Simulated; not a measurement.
Step 5 of the relaxation of Bi on the Ca site + O vacancy in rock-salt CaO, charge 0: positions (Å) and forces (eV/Å). Level of theory: PBE, PAW (plane waves to 420 eV). 2×2×2 shifted k-points, spin-polarised from a moment of 1 μB. The relaxation began from host sites, with small random moves.

```
63
Lattice="9.6625 0.0000 0.0000 0.0000 9.6625 0.0000 0.0000 0.0000 9.6625" Properties=species:S:1:pos:R:3:forces:R:3 pbc="T T T"
Bi    -0.0075     0.0009     0.3478    0.0344    0.0079    0.0922
Ca    -0.0095     2.5526     2.4181    0.0398   -0.0716   -0.0075
Ca     2.5650    -0.0112     2.4094   -0.1163    0.0424   -0.0031
Ca     2.4521     2.4438    -0.0044   -0.0564   -0.0665    0.0381
O      0.0649     2.5684     0.0160    0.1386   -0.0085    0.0229
O      2.5911     0.0586    -0.0030    0.0438    0.1447    0.0175
O      2.4082     2.4073     2.4152    0.0204    0.0070    0.0363
Ca     0.0010    -0.0034     4.8160   -0.0043    0.0126   -0.2189
Ca     0.0103     2.3682     7.2626   -0.0053   -0.0227   -0.0170
Ca     2.3756     0.0093     7.2613   -0.0361   -0.0114   -0.0018
Ca     2.4159     2.4126     4.8293   -0.0294   -0.0357    0.0060
O      0.0014     0.0042     6.9312    0.0033   -0.0239    0.2264
O      0.0017     2.4155     4.7817   -0.0030    0.0392   -0.0265
O      2.4167    -0.0012     4.7800    0.0445   -0.0033   -0.0368
O      2.4158     2.4145     7.2440    0.0094    0.0138   -0.0266
Ca     0.0042     4.8259    -0.0295   -0.0196    0.0455   -0.0741
Ca     0.0092     7.1049     2.4146   -0.0312    0.0791    0.0191
Ca     2.4405     4.8292     2.4186    0.0154    0.0043   -0.0220
Ca     2.3988     7.2705     0.0123   -0.0184    0.0063    0.0044
O      0.0002     4.8299     2.4328    0.0042   -0.0090   -0.0193
O     -0.0658     7.0929     0.0232   -0.1168   -0.0226   -0.0033
O      2.4358     4.8431     0.0075   -0.0062    0.0662   -0.0075
O      2.4298     7.2318     2.4296    0.0413   -0.0401   -0.0048
Ca     0.0016     4.8308     4.8620   -0.0033   -0.0025    0.0738
Ca    -0.0083     7.2925     7.2651    0.0113    0.0259   -0.0106
Ca     2.4116     4.8354     7.2509   -0.0130    0.0031    0.0095
Ca     2.4159     7.2470     4.8360   -0.0365    0.0393   -0.0001
O      0.0021     4.8325     7.2244   -0.0034   -0.0075   -0.0048
O      0.0005     7.2452     4.7842    0.0038   -0.0413   -0.0327
O      2.4190     4.8302     4.8323   -0.0074    0.0017   -0.0011
O      2.4009     7.2596     7.2549    0.0030   -0.0008    0.0333
Ca     4.8324    -0.0009    -0.0369   -0.0343    0.0004   -0.0591
Ca     4.8330     2.4412     2.4184   -0.0023    0.0022   -0.0202
Ca     7.0974     0.0069     2.4081    0.1031   -0.0379    0.0393
Ca     7.2661     2.3919     0.0152    0.0010   -0.0065   -0.0045
O      4.8299    -0.0007     2.4312    0.0045   -0.0072   -0.0072
O      4.8454     2.4356     0.0084    0.0706    0.0153   -0.0149
O      7.0657    -0.0708     0.0088   -0.0079   -0.1261   -0.0273
O      7.2358     2.4236     2.4280   -0.0539    0.0650    0.0109
Ca     4.8331    -0.0028     4.8613    0.0004    0.0071    0.0524
Ca     4.8390     2.4079     7.2502   -0.0042   -0.0041    0.0087
Ca     7.2900    -0.0101     7.2654    0.0325    0.0050   -0.0161
Ca     7.2489     2.4121     4.8371    0.0357   -0.0452   -0.0098
O      4.8346    -0.0006     7.2154   -0.0052   -0.0031   -0.0139
O      4.8324     2.4162     4.8309    0.0043    0.0002    0.0079
O      7.2478    -0.0028     4.7808   -0.0424    0.0039   -0.0306
O      7.2629     2.3991     7.2546    0.0014    0.0079    0.0417
Ca     4.8311     4.8314    -0.0105    0.0092   -0.0173   -0.0165
Ca     4.8310     7.2182     2.4169    0.0028   -0.0089   -0.0045
Ca     7.2239     4.8295     2.4196   -0.0177   -0.0064   -0.0212
Ca     7.2143     7.2152    -0.0006    0.0367    0.0334    0.0253
O      4.8322     4.8278     2.4285   -0.0020    0.0124   -0.0024
O      4.8168     7.2217     0.0076   -0.0635   -0.0102   -0.0055
O      7.2290     4.8130     0.0091    0.0043   -0.0551   -0.0101
O      7.2517     7.2514     2.4192   -0.0041   -0.0153    0.0247
Ca     4.8317     4.8302     4.8477    0.0085   -0.0019    0.0231
Ca     4.8268     7.2521     7.2518    0.0026    0.0068    0.0041
Ca     7.2535     4.8241     7.2520    0.0175    0.0012    0.0141
Ca     7.2496     7.2475     4.8330    0.0220    0.0315   -0.0101
O      4.8340     4.8303     7.2436   -0.0059    0.0001   -0.0119
O      4.8325     7.2425     4.8333   -0.0070    0.0030   -0.0010
O      7.2468     4.8285     4.8332    0.0037    0.0002    0.0015
O      7.2518     7.2482     7.2474   -0.0170   -0.0227   -0.0290
```

The cell's energy here lies 0.020 eV above the relaxed end, reached after 8 steps.
